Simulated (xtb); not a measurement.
xtb 6.7.1, GFN1-xTB: Ta(O)(OiPr)(OSiH3)2 (CC(C)[O][Ta](=[O])([O][SiH3])[O][SiH3]), 23 atoms. The geometry is a generated start, not checked to be a minimum at this level.

* **method**: GFN1-xTB
* **--acc**: 1 (default)
* **--etemp (K)**: 300 (default)
* **detailed input (--input)**: none: ANC optimiser, Lindh (1995) Hessian, microcycle=20, maxdispl=1.0, hlow=0.01 (default)
* **basis functions**: 84
* **valence electrons**: 62

```xyz
23

Ta     0.0922    -0.1565     0.6767
O     -1.1387     0.9932     1.0170
O      0.5102    -0.0347    -1.1269
C     -0.0050     0.6777    -2.2247
C      0.0128     2.1746    -1.9031
C     -1.4310     0.1928    -2.5023
H      0.6396     0.4696    -3.0954
H     -0.5816     2.3389    -1.0020
H     -0.4009     2.7496    -2.7267
H      1.0351     2.5006    -1.7167
H     -1.4210    -0.8602    -2.7776
H     -2.0184     0.3171    -1.5892
H     -1.8805     0.7672    -3.3079
O      1.6113     0.2028     1.7339
Si     2.8450     0.5299     2.7232
H      2.4449     1.6206     3.6192
H      3.9765     0.9129     1.8655
H      3.1353    -0.7080     3.4611
O     -0.6163    -1.8779     1.0459
Si    -1.5274    -2.9722     1.8094
H     -0.6979    -3.5362     2.8863
H     -1.8547    -3.9893     0.8003
H     -2.7295    -2.3125     2.3339
```

Charge 0 and multiplicity 1 are set for this test and not shown to be the ground state.

The structure is relaxed from this start with --opt LEVEL for the levels crude, sloppy, loose, lax, normal, tight, vtight, extreme, once each. Up to the end of the extreme run atoms move by at most 2.6 Å along an axis.

**Question.** Which level is enough to come within 5 meV of the tightest end point?

**Answer.** normal: 119 cycles against 135, ending 0.45 meV above.

| level | cycles | energy above the extreme run (meV) | gradient norm (eV/Å) |
|---|---|---|---|
| crude | 3 | 400 | 0.24 |
| sloppy | 4 | 400 | 0.11 |
| loose | 5 | 390 | 0.094 |
| lax | 11 | 390 | 0.056 |
| normal | 119 | 0.45 | 0.038 |
| tight | 128 | 0.016 | 0.0059 |
| vtight | 133 | under 0.01 | 0.0033 |
| extreme | 135 | — | 0.0010 |
